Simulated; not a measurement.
Results of LDA+SOC (plane waves, PAW) for fluorite HgF2.

Run with plane-wave cutoff 520 eV, 10×10×10 k mesh, Fermi–Dirac smearing 0.01 eV, PAW data made under PBE.

Cell (measured lattice):

```yaml
crystal:
  lattice:
    - [0.00000, 2.77000, 2.77000]
    - [2.77000, 0.00000, 2.77000]
    - [2.77000, 2.77000, 0.00000]
  atoms:
    - { symbol: Hg, position: [0.00000, 0.00000, 0.00000] }
    - { symbol: F, position: [0.25000, 0.25000, 0.25000] }
    - { symbol: F, position: [0.75000, 0.75000, 0.75000] }
```

Question: Give the computed band gap.

Answer: 
- band gap = 0.27 eV (direct)

Note: cell and atoms aren't relaxed at this level (pressure -5.2 GPa).

Static lattice: no zero-point or thermal effects.

Computing time: about 28 core-seconds (a rough figure).
